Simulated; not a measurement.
Starting structure for the (100) surface of germanium, 1 pair of surface atoms bonded, Br on every dangling bond (bottom of the slab: built like the top, H on every dangling bond, free).

```xyz
24
Lattice="8.1459 0.0000 0.0000 0.0000 4.0729 0.0000 0.0000 0.0000 33.0000" Properties=species:S:1:pos:R:3 pbc="T T T"
Ge     2.8249     0.0000     9.6211
Ge     5.3209     0.0000     9.6211
Ge     2.0365     2.0365    11.0611
Ge     6.1094     2.0365    11.0611
Ge     4.0729     2.0365    12.5011
Ge     0.0000     2.0365    12.5011
Ge     4.0729     0.0000    13.9411
Ge     0.0000     0.0000    13.9411
Ge     6.1094     0.0000    15.3811
Ge     2.0365     0.0000    15.3811
Ge     6.1094     2.0365    16.8211
Ge     2.0365     2.0365    16.8211
Ge     0.0000     2.0365    18.2611
Ge     4.0729     2.0365    18.2611
Ge     0.0000     0.0000    19.7011
Ge     4.0729     0.0000    19.7011
Ge     2.0365     0.0000    21.1411
Ge     6.1094     0.0000    21.1411
Ge     2.8249     2.0365    22.5811
Ge     5.3209     2.0365    22.5811
H      2.3913     0.0000     8.1122
H      5.7546     0.0000     8.1122
Br     2.1621     2.0365    24.8878
Br     5.9838     2.0365    24.8878
```

The numbers are results of PBE (plane waves to 420 eV, PAW), not measurements.

Set-up: 24 atoms, 16.8 Å thick at the start with caps and adatoms; mesh 4x7x1; 0.025 eV smearing; dipole correction on; 4 atoms held, the rest relaxed; symmetry of the start imposed; no spin, no spin-orbit, no U. Held atoms (counted from 1): 9, 10, 11, 12.

Which atoms move most when this structure relaxes, how far, and what energy is gained?

the energy falls by 0.77 eV. It is one candidate, not shown to be the stable structure of the face. Moves over a fifth of the largest (Å, atoms counted from 1):

```
atom     Δx    Δy     Δz
----  -----  ----  -----
Br23  -0.13  0.00  -0.26
Br24   0.13  0.00  -0.26
H21   -0.11  0.00   0.22
H22    0.11  0.00   0.22
Ge1   -0.02  0.00   0.17
Ge2    0.02  0.00   0.17
Ge19  -0.03  0.00  -0.16
Ge20   0.03  0.00  -0.16
Ge5    0.00  0.00   0.13
Ge3    0.11  0.00   0.00
Ge4   -0.11  0.00   0.00
Ge6    0.00  0.00  -0.11
Ge15   0.00  0.00   0.10
Ge16   0.00  0.00  -0.10
Ge17   0.08  0.00   0.01
Ge18  -0.08  0.00   0.01
Ge7    0.00  0.00   0.07
Ge8    0.00  0.00  -0.07
```

Path of the relaxation:

| step | E − E_final (eV) | largest force component (eV/Å) |
|---|---|---|
| 1 | 0.770 | 1.105 |
| 2 | 0.091 | 0.562 |
| 3 | 0.003 | 0.105 |
| 4 | 0.000 | 0.019 |
| 5 | 0.000 | 0.019 |
